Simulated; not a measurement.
This concerns the formation energy of MgS (I4/mmm) from the elements. Reaction: S (Fddd) + Mg (hcp) → MgS (I4/mmm). The sign is products less reactants. The value is per atom of the solid.

MgS (I4/mmm), 4 atoms in the cell, strained: lattice held at the given values, k-point mesh 8×8×6 on the run's own vectors.
```xyz
4
Lattice="3.8650 0.0000 0.0000 0.0000 3.8650 0.0000 0.0000 0.0000 5.0218" Properties=species:S:1:pos:R:3 pbc="T T T"
Mg     0.0000     0.0000     0.0000
S      1.9325     1.9325     0.0000
S      0.0000     0.0000     2.5109
Mg     1.9325     1.9325     2.5109
```

S (Fddd), 32 atoms in the cell, k-point mesh 4×4×4 on the run's own vectors. Conventional cell: a = 10.321 Å, b = 12.692 Å, c = 24.375 Å, α = β = γ = 90.00°.

Mg (hcp, P6₃/mmc), 2 atoms in the cell, k-point mesh 24×24×12 on the run's own vectors. Conventional cell: a = b = 3.137 Å, c = 5.101 Å, α = β = 90.00°, γ = 120.00°.

All numbers come from an electronic-structure code, plane waves with PAW, the program's default PAW set, cutoff 420 eV, 500 eV for r2SCAN. The structures are at rest with PBE+D3(BJ), within the held lattices; other levels are single points on them. HSE06 runs on coarser k-point meshes, mended by the PBE difference between the two meshes. Some cells are metallic or hold partly filled levels, where a hybrid on a coarse mesh is less sure. Neutral cells; Fermi-Dirac smearing of at most 0.10 eV in the solids, energies taken to zero width. The lattices are those relaxed with PBE+D3(BJ) or held as stated, so at other levels the solids can be strained, which adds to the spread. Larger cells are relaxed from a start prepared with the learned potential CHGNet, on a coarser mesh till forces fall under 0.03 eV/Å, which some starts already meet. A dispersion term (D3(BJ), or D4 for r2SCAN) was computed beside these levels and is taken off wherever the name lacks it. The PAW files were made for PBE and serve at the other functionals too. Space groups of crystals are read within 0.01 Å. No zero-point or thermal terms. The structures are the rest points that the relaxations reached, not proven lowest.

Q: What is the computed value (PBE)?

A: -1.43 eV/atom, for S (Fddd) + Mg (hcp) → MgS (I4/mmm).

Q: How does the value move with the functional?

A: 
| Level | value (eV/atom) | less PBE |
|---|---|---|
| PBE+D3(BJ) | -1.50 | -0.07 |
| r2SCAN | -1.64 | -0.21 |
| HSE06 | -1.57 | -0.14 |

The levels shown span 0.21 eV/atom, from r2SCAN (-1.64) to PBE (-1.43).
